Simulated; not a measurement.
Start from HgI$_{2}$ in the 2H-MoS2 type structure (space group P6_3/mmc, No. 194; a = 4.071 Å, c = 13.559 Å; a hypothetical phase, not in the database extracts checked; layered, stacked along the Cartesian z axis).

Modification: the layers are restacked (one layer a cell, next layer not shifted, start P-6m2; a/√3 is a third of the long diagonal of a hexagonal layer's cell, and shifts in brackets are in units of the in-plane vectors) and relaxed.

Levels (PAW, earlier PAW set): PBEsol-D3(BJ) (420 eV, no spin-orbit coupling); PBEsol+SOC (420 eV, spin-orbit coupling included).

The geometry is relaxed with PBEsol-D3(BJ).

| Property | Result |
|---|---|
| PBEsol-D3(BJ) gap character | indirect, K → M |
| PBEsol-D3(BJ) band gap | 0.31 eV |
| PBEsol-D3(BJ) smallest direct gap | 0.40 eV |

With PBEsol+SOC at the same geometry, the hole mass is 2.4 mₑ along c, 0.48 mₑ across (at Γ); the gap character (in this cell's own zone, which can be folded) goes from indirect, K → M to indirect, Γ → M; the band gap falls by 0.07 eV to 0.24 eV; the smallest direct gap goes up by 0.09 eV to 0.49 eV.

Single points use the geometry relaxed with PBEsol-D3(BJ). Differences between runs with and without spin-orbit coupling are approximate. Spin-orbit coupling, missing from the scalar runs, can matter with Hg and I. Masses are band curvatures over ±0.01 Å⁻¹ around the edge. No phonon test of stability was made. The runs without spin-orbit coupling are not spin-polarised. A zero or small gap of HgI2 can be the functional's error rather than a property of the material. k-point labels follow each cell's own Brillouin zone.
